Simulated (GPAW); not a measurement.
GPAW run on ScCoC2 (P4/nmm, 8 atoms in the cell): self-consistent single point

Level of theory: PBEsol, GPAW PAW datasets PBEsol (made by gpaw-setup) (plane waves; GPAW).

The input file:

```python
from ase import Atoms
from ase.units import GPa
from gpaw import GPAW

atoms = Atoms(['Sc', 'Sc', 'Co', 'Co', 'C', 'C', 'C', 'C'],
              cell=[[3.302696, 0.000000, 0.000000],
                    [0.000000, 3.302696, 0.000000],
                    [0.000000, 0.000000, 7.095302]],
              positions=[[1.651348, 0.000000, 4.642669],
                         [0.000000, 1.651348, 2.452633],
                         [1.651348, 1.651348, 0.000000],
                         [0.000000, 0.000000, 0.000000],
                         [0.000000, 1.651348, 6.031929],
                         [1.651348, 0.000000, 1.063373],
                         [1.651348, 0.000000, 2.459941],
                         [0.000000, 1.651348, 4.635361]],
              pbc=True)

calc = GPAW(mode={'name': 'pw', 'ecut': 950},
            xc='PBEsol',
            kpts={'size': (9, 9, 4), 'gamma': True},
            occupations={'name': 'methfessel-paxton', 'width': 0.1, 'order': 0},
            nbands=-14,
            convergence={'density': 1e-05},
            symmetry={'symmorphic': False, 'tolerance': 0.0005},
            maxiter=100,
            txt='-')

atoms.calc = calc

energy = atoms.get_potential_energy()
print('Energy (eV):', round(energy, 6))
forces = atoms.get_forces()
print('Forces (eV/Ang):')
print(forces.round(5))
stress = atoms.get_stress()
print('Stress (GPa, Voigt):', (stress / GPa).round(4))
```

Output, abridged:

```
Input parameters:
  convergence: {density: 1e-05}
  kpts: {gamma: True,
         size: (9, 9, 4)}
  maxiter: 100
  mode: {ecut: 950,
         name: pw}
  nbands: -14
  occupations: {name: methfessel-paxton,
                order: 0,
                width: 0.1}
  symmetry: {symmorphic: False,
             tolerance: 0.0005}
  xc: PBEsol

species:
  Sc:
    name: Scandium
    Z: 21.0
    valence: 11
    core: 10
    charge: 0.0
    file: Sc.PBEsol.gz

    # Using partial waves for Sc as LCAO basis

  Co:
    name: Cobalt
    Z: 27.0
    valence: 9
    core: 18
    charge: 0.0
    file: Co.PBEsol.gz

    # Using partial waves for Co as LCAO basis

  C:
    name: Carbon
    Z: 6.0
    valence: 4
    core: 2
    charge: 0.0
    file: C.PBEsol.gz

    # Using partial waves for C as LCAO basis

Reference energy: -121357.760099  # eV

Spin-paired calculation

Convergence criteria:
 Maximum [total energy] change in last 3 cyles: 0.0005 eV / valence electron
 Maximum integral of absolute [dens]ity change: 1e-05 electrons / valence electron
 Maximum integral of absolute [eigenst]ate change: 4e-08 eV^2 / valence electron
 Maximum number of scf [iter]ations: 100

Symmetries present (total): 16
Symmetries with fractional translations: 8
324 k-points: 9 x 9 x 4 Monkhorst-Pack grid + [0.000000,0.000000,1/8]
45 k-points in the irreducible part of the Brillouin zone
       k-points in crystal coordinates                weights
   0:     0.00000000    0.00000000    0.00000000          1/324
   1:     0.00000000    0.00000000    0.25000000          2/324
   2:     0.00000000    0.00000000    0.50000000          1/324
   [... 7 lines left out ...]
          ...
  44:     0.44444444    0.44444444    0.50000000          4/324

Wave functions: Plane wave expansion
  Cutoff energy: 950.000 eV
  Number of coefficients (min, max): 5132, 5231
  Pulay-stress correction: 0.000000 eV/Ang^3 (de/decut=0.000000)

Occupation numbers: Methfessel-Paxton:
  width: 0.1000  # eV
  order: 0

Eigensolver

Densities:
  Coarse grid: 24*24*54 grid
  Fine grid: 48*48*108 grid
  Total Charge: 0.000000

Density mixing:
  Method: separate
  Backend: pulay
  Linear mixing parameter: 0.05
  old densities: 5
  Damping of long wavelength oscillations: 50

Hamiltonian:
  XC and Coulomb potentials evaluated on a 48*48*108 grid
  External potential:
    NoExternalPotential

XC parameters: PBEsol with 2 nearest neighbor stencil

Number of atoms: 8
Number of atomic orbitals: 60
Number of bands in calculation: 42
Number of valence electrons: 56
Bands to converge: occupied

Density initialized from atomic densities
  42 bands from LCAO basis set

Atomic positions and initial magnetic moments

Positions:
   0 Sc     1.651348    0.000000    4.642669    ( 0.0000,  0.0000,  0.0000)
   1 Sc     0.000000    1.651348    2.452633    ( 0.0000,  0.0000,  0.0000)
   2 Co     1.651348    1.651348    0.000000    ( 0.0000,  0.0000,  0.0000)
   3 Co     0.000000    0.000000    0.000000    ( 0.0000,  0.0000,  0.0000)
   4 C      0.000000    1.651348    6.031929    ( 0.0000,  0.0000,  0.0000)
   5 C      1.651348    0.000000    1.063373    ( 0.0000,  0.0000,  0.0000)
   6 C      1.651348    0.000000    2.459941    ( 0.0000,  0.0000,  0.0000)
   7 C      0.000000    1.651348    4.635361    ( 0.0000,  0.0000,  0.0000)

Unit cell:
           periodic     x           y           z      points  spacing
  1. axis:    yes    3.302696    0.000000    0.000000    24     0.1376
  2. axis:    yes    0.000000    3.302696    0.000000    24     0.1376
  3. axis:    yes    0.000000    0.000000    7.095302    54     0.1314

  Lengths:   3.302696   3.302696   7.095302
  Angles:   90.000000  90.000000  90.000000

Effective grid spacing dv^(1/3) = 0.1355

     iter     time        total  log10-change:
                         energy   eigst   dens
iter:   1 --:--:--   -73.006606
iter:   2 --:--:--   -72.487715   -0.08  -1.08
iter:   3 --:--:--   -70.245369   -0.47  -1.12
iter:   4 --:--:--   -69.807201   -0.82  -1.37
iter:   5 --:--:--   -69.850105   -1.16  -1.52
iter:   6 --:--:--   -70.429760   -1.23  -1.59
iter:   7 --:--:--   -69.893212   -1.59  -1.63
iter:   8 --:--:--   -69.847137   -1.69  -2.07
iter:   9 --:--:--   -69.849303   -2.38  -2.22
iter:  10 --:--:--   -69.835874c  -2.34  -2.26
iter:  11 --:--:--   -69.835265c  -3.36  -2.88
iter:  12 --:--:--   -69.834829c  -3.88  -3.01
iter:  13 --:--:--   -69.834725c  -4.06  -3.05
iter:  14 --:--:--   -69.834756c  -4.73  -3.30
iter:  15 --:--:--   -69.834741c  -4.48  -3.36
   [... 6 lines left out ...]
iter:  22 --:--:--   -69.834729c  -6.64  -3.94
iter:  23 --:--:--   -69.834727c  -6.84  -4.24
iter:  24 --:--:--   -69.834726c  -7.21  -4.32
iter:  25 --:--:--   -69.834726c  -6.57  -4.36
iter:  26 --:--:--   -69.834726c  -7.31  -4.61
iter:  27 --:--:--   -69.834725c  -7.62c -4.65
iter:  28 --:--:--   -69.834726c  -7.59c -4.80
iter:  29 --:--:--   -69.834726c  -8.16c -5.14c

Converged after 29 iterations.

Dipole moment: (-0.000000, -0.000000, -0.000000) |e|*Ang

Energy contributions relative to reference atoms: (reference = -121357.760099)

Kinetic:        +69.171206
Potential:      -61.826419
External:        +0.000000
XC:             -77.441733
Entropy (-ST):   -0.004967
Local:           +0.264704
SIC:             +0.000000
--------------------------
Free energy:    -69.837209
Extrapolated:   -69.834726

Showing only first 2 kpts
 Kpt  Band  Eigenvalues  Occupancy
  0    26     10.05782    1.97340
  0    27     10.54542    0.00000
  0    28     10.57473    0.00000
  0    29     10.57473    0.00000

  1    26     10.04552    1.98322
  1    27     10.12049    1.81685
  1    28     11.00260    0.00000
  1    29     11.28611    0.00000

Fermi level: 10.21461

No gap
No difference between direct/indirect transitions
Energy (eV): -69.834726

Forces in eV/Ang:
  0 Sc    0.00000    0.00000    0.11495
  1 Sc    0.00000    0.00000   -0.11495
  2 Co    0.00000    0.00000    0.00000
  3 Co   -0.00000    0.00000    0.00000
  4 C     0.00000    0.00000    0.28017
  5 C     0.00000    0.00000   -0.28017
  6 C     0.00000    0.00000    0.61805
  7 C     0.00000    0.00000   -0.61805

Stress tensor:
    -0.033450     0.000000     0.000000
     0.000000    -0.033450     0.000000
     0.000000     0.000000    -0.036200
Stress (GPa, Voigt): [-5.3593 -5.3593 -5.7999  0.      0.      0.    ]
```

The run converged in 29 iterations. GPAW prints stress with tension positive.

At such cutoffs GPAW's stress carries a finite-basis (Pulay) error, which enters relaxed cells too; its log prints stress with tension positive.

The starting cell comes from a database of computed structures (which also holds hypothetical and non-ambient phases and stackings), without a prior relaxation at this level. Its lattice was rescaled by a random factor within 2.5 % of one. Spin polarisation is off.

Cost on one core of a shared machine: roughly 9 min.
